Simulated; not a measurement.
Consider the following.

```yaml
crystal:
  lattice:
    - [2.21369, 1.27808, 16.20455]
    - [-2.21369, 1.27808, 16.20455]
    - [0.00000, -2.55615, 16.20455]
  atoms:
    - { symbol: Te, position: [0.93927, 0.93927, 0.93927] }
    - { symbol: Te, position: [0.20809, 0.20809, 0.20809] }
    - { symbol: Te, position: [0.44053, 0.44053, 0.44053] }
    - { symbol: Te, position: [0.67111, 0.67111, 0.67111] }
    - { symbol: Be, position: [0.98908, 0.98908, 0.98908] }
    - { symbol: Be, position: [0.25803, 0.25803, 0.25803] }
    - { symbol: Sr, position: [0.50585, 0.50585, 0.50585] }
    - { symbol: Sr, position: [0.73805, 0.73805, 0.73805] }
```

No spin polarisation.

Calculations: r2SCAN, no SOC. Γ-centred 9×9×9 mesh, Fermi–Dirac width 0.05 eV.

Problem. What electron mass does the calculation give?

Solution. 0.28 mₑ along c, 0.23 mₑ across (at Γ).

Problem. What band gap does the calculation give?

Solution. 1.81 eV.

These are small ordered cells, not random alloys; other orderings at the same x differ. Spin-orbit coupling, missing from the scalar runs, can matter with Te. Effective masses come from finite differences of ±0.01 Å⁻¹. Whether these cells are dynamically stable was not tested. The cell was made from BeTe by this change: x(Sr) = 0.5, 8 atoms, R3m.
